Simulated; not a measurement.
TiN (Fm-3m), PBE, DFPT electron-phonon coupling, linearised Boltzmann equation: Condition of this run: functional PBE, cell relaxed with it. phonon-limited resistivity 16.5 μΩ·cm at 300 K, current-weighted mean free path 3.8 nm, Drude plasma energy 7.66 eV.

What Drude relaxation time do resistivity and plasma energy imply?

ω_p = 1.16e16 s⁻¹, so τ = 1/(ε₀ ω_p² ρ) = 5.05 fs, a damping ħ/τ of 130 meV.

What is the classical skin depth at 1 GHz (nonmagnetic, μ₀ = 1.257×10⁻⁶ H/m)?

δ = √(ρ/(π f μ₀)) = 6460 nm.

Estimate the resistivity of a 20 nm square wire with diffuse walls from ρ ≈ ρ₀(1 + 3ℓ/4d).

1 + 0.75 × 3.8/20 = 1.14, so ρ ≈ 18.9 μΩ·cm and a line 1 μm long has 471 Ω. The formula is the free-electron limit for d well above ℓ; grain boundaries add to it.

A metal at this level (no band gap). Only scattering by harmonic phonons is included (no impurities, grain boundaries, electron-electron scattering or thermal expansion). Spin-orbit coupling is left out. Halving the electron mesh (36x36x36) moves the resistivity by up to 1 % at 300 K, the mean free path by up to 3 %. Smearing 0.20 eV; phonons on a 6x6x6 q mesh, which this run doesn't test.
